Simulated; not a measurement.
What Li interstitial (started 1.45 Å from the nearest host atom), symmetric start does to C

Start from a 16-atom supercell of C in the diamond structure (space group Fd-3m, No. 227; a = 3.5603 Å) at its relaxed geometry.

Now apply this change: a neutral Li interstitial (started 1.45 Å from the nearest host atom), symmetric start, atoms relaxed at fixed cell.

The values are results of r2SCAN, PAW, 500 eV (no spin-orbit coupling), earlier PAW set, not measurements. k-mesh 6×6×6 (Γ-centred); smearing 0.01 eV (Fermi–Dirac).

The pressure goes from zero to 32.0 GPa and the final site of the added atom comes out as 10 C at 1.61–1.82 Å.

Final structure:

```yaml
crystal:
  lattice:
    - [0.00000, 3.56027, 3.56027]
    - [3.56027, 0.00000, 3.56027]
    - [3.56027, 3.56027, 0.00000]
  atoms:
    - { symbol: C, position: [0.25315, 0.25315, 0.25315] }
    - { symbol: C, position: [0.25322, 0.25322, 0.73062] }
    - { symbol: C, position: [0.25322, 0.73062, 0.25322] }
    - { symbol: C, position: [0.24838, 0.74729, 0.74729] }
    - { symbol: C, position: [0.73062, 0.25322, 0.25322] }
    - { symbol: C, position: [0.74729, 0.24838, 0.74729] }
    - { symbol: C, position: [0.74729, 0.74729, 0.24838] }
    - { symbol: C, position: [0.74730, 0.74730, 0.74730] }
    - { symbol: C, position: [0.37253, 0.37253, 0.37253] }
    - { symbol: C, position: [0.37844, 0.37844, 0.86664] }
    - { symbol: C, position: [0.37844, 0.86664, 0.37844] }
    - { symbol: C, position: [0.37849, 0.86664, 0.86664] }
    - { symbol: C, position: [0.86664, 0.37844, 0.37844] }
    - { symbol: C, position: [0.86664, 0.37849, 0.86664] }
    - { symbol: C, position: [0.86664, 0.86664, 0.37849] }
    - { symbol: C, position: [0.87257, 0.87257, 0.87257] }
    - { symbol: Li, position: [0.12248, 0.12248, 0.12248] }
```

Other magnetic orders, which the real material may have, were not ruled out. In so small a cell the defect repeats every few ångströms: this is an ordered compound, not a dilute defect. The mesh was chosen for an insulator and is coarse for the gapless case. The Li atom started off-centre on a threefold axis (R3m) and moved along it to the tetrahedral site (F-43m). No start off this axis was tried, so it may sit on a saddle. Starting moments died away, wholly or in part, for Li interstitial (started 1.45 Å from the nearest host atom); another magnetic solution may exist. The defect cell is spin-polarised and ends with 0.0 μB.
